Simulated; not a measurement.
Consider KBr in the rock salt structure (space group Fm-3m, No. 225).

```
CELL_PARAMETERS angstrom
      0.00000     3.35273     3.35273
      3.35273     0.00000     3.35273
      3.35273     3.35273     0.00000
ATOMIC_POSITIONS crystal
  K  0.00000 0.00000 0.00000
  Br 0.50000 0.50000 0.50000
```

Cartesian axes are those of the cell as printed.

Computed with PBE (PAW, spin-orbit coupling left out).

Perturbation: the cell is scaled by 0.9900 in all directions; the atoms relax in the strained cell.

Task: Predict the stress tensor and what it implies for the stiffness.

Result: Stress of the strained cell less that of the base (GPa, compression positive):
```
   0.44    0.00    0.00
   0.00    0.44    0.00
   0.00    0.00    0.44
```

Then B = −ΔP/(ΔV/V₀) with ΔV/V₀ = -0.0297 gives secant stiffness values (nonlinear terms included at this strain): B ≈ 15 GPa.

Stability against distortions was not tested.
